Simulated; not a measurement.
Base system: KNbO$_{3}$ (space group P4mm, No. 99; a = 3.975 Å, c = 4.108 Å).

Method: r2SCAN, no spin-orbit coupling.

For the base:

The band gap is 2.00 eV. The smallest direct gap is 2.90 eV.

Now apply this change: every lattice vector is shortened by 3.22 %, atoms relaxed at fixed cell.

Task: How does this affect the band gap, energy relative to the base and smallest direct gap?

Result: The band gap increases by 0.203 eV, from 2.00 eV to 2.21 eV; the energy grows by 68 meV/atom; the smallest direct gap increases by 0.18 eV, from 2.90 eV to 3.08 eV.

The cells carry an imposed strain or load. No phonon test of stability was made. This is not the structure that KNbO3 has at room temperature and ambient pressure.
